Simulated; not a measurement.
Terminations of the (111) surface of germanium, measured from the surface 'H on every dangling bond'. Atoms come from or go to: B: alpha boron, C: graphite, Cl: ½ Cl2(g), Ge: germanium, H: ½ H2(g), P: black phosphorus, S: ⅛ S8(g), Si: silicon. ΔE is the energy of forming the row's surface from that one (negative: more stable at these reservoirs); the vacuum level's shift is aligned on the shared bottom. No zero-point or thermal terms. These are constructed structures in small cells; real faces may alloy, dewet or reconstruct in larger ones, and not all known structures of the face are among them. Slabs of about 15 Å, Fermi-Dirac smearing of 0.025 eV. Bottom of the slabs: built like the top, H on every dangling bond, free. Relaxed from the named starts with such symmetry as they have, on meshes of like density; energies extrapolated to zero smearing; spin only where a row says so; no spin-orbit coupling, no U. Brackets mark spin-polarised runs, whose order is one that fits the cell. A dash marks a value that is undefined for that row (no clear gap, or no work function of a gapped slab) or was not read reliably on its mesh.

Level of theory: PBE (plane waves to 420 eV, PAW).

```json
[
 {"surface": "P on one of 1 atoms under the surface, H on every dangling bond [spin start, no net moment]", "atoms added per 1x1": "-1 Ge, +1 P", "ΔE per 1x1 (eV)": "0.43", "shift of the vacuum level (eV)": "-0.09", "work function (eV)": "–"},
 {"surface": "P on one of 1 atoms under the surface, no caps", "atoms added per 1x1": "-1 Ge, -1 H, +1 P", "ΔE per 1x1 (eV)": "…", "shift of the vacuum level (eV)": "0.19", "work function (eV)": "–"},
 {"surface": "SH on every dangling bond", "atoms added per 1x1": "+1 S", "ΔE per 1x1 (eV)": "-0.63", "shift of the vacuum level (eV)": "0.70", "work function (eV)": "–"},
 {"surface": "C on one of 1 surface atoms, Cl on every dangling bond", "atoms added per 1x1": "+1 C, +1 Cl, -1 Ge, -1 H", "ΔE per 1x1 (eV)": "2.33", "shift of the vacuum level (eV)": "0.71", "work function (eV)": "5.16"},
 {"surface": "B on one of 1 atoms under the surface, Cl on every dangling bond [spin start, no net moment]", "atoms added per 1x1": "+1 B, +1 Cl, -1 Ge, -1 H", "ΔE per 1x1 (eV)": "0.60", "shift of the vacuum level (eV)": "2.20", "work function (eV)": "6.87"},
 {"surface": "H on every dangling bond", "atoms added per 1x1": "none", "ΔE per 1x1 (eV)": "0.00", "shift of the vacuum level (eV)": "0.00", "work function (eV)": "–"},
 {"surface": "Si on all atoms bonded under the surface atoms, H on every dangling bond", "atoms added per 1x1": "-1 Ge, +1 Si", "ΔE per 1x1 (eV)": "…", "shift of the vacuum level (eV)": "-0.02", "work function (eV)": "–"},
 {"surface": "Si on one of 1 atoms of the third shell, no caps [spin, 0.7 μB a cell]", "atoms added per 1x1": "-1 Ge, -1 H, +1 Si", "ΔE per 1x1 (eV)": "…", "shift of the vacuum level (eV)": "0.04", "work function (eV)": "4.42"},
 {"surface": "C on one of 1 atoms under the surface, no caps (1 C–Ge bonds formed) [spin, 0.6 μB a cell]", "atoms added per 1x1": "+1 C, -1 Ge, -1 H", "ΔE per 1x1 (eV)": "3.73", "shift of the vacuum level (eV)": "-0.32", "work function (eV)": "4.13"},
 {"surface": "Si on all surface atoms, H on every dangling bond", "atoms added per 1x1": "-1 Ge, +1 Si", "ΔE per 1x1 (eV)": "…", "shift of the vacuum level (eV)": "-0.08", "work function (eV)": "–"},
 {"surface": "Si on the surface atoms and those under them, H on every dangling bond", "atoms added per 1x1": "-2 Ge, +2 Si", "ΔE per 1x1 (eV)": "0.00", "shift of the vacuum level (eV)": "-0.07", "work function (eV)": "–"},
 {"surface": "C on one of 1 atoms under the surface, Cl on every dangling bond (1 C–Ge bonds formed)", "atoms added per 1x1": "+1 C, +1 Cl, -1 Ge, -1 H", "ΔE per 1x1 (eV)": "1.59", "shift of the vacuum level (eV)": "1.92", "work function (eV)": "–"}
]
```

Complete the blanks.


- P on one of 1 atoms under the surface, no caps, ΔE per 1x1 (eV): 0.15
- Si on all atoms bonded under the surface atoms, H on every dangling bond, ΔE per 1x1 (eV): 0.06
- Si on one of 1 atoms of the third shell, no caps [spin, 0.7 μB a cell], ΔE per 1x1 (eV): 0.83
- Si on all surface atoms, H on every dangling bond, ΔE per 1x1 (eV): -0.06
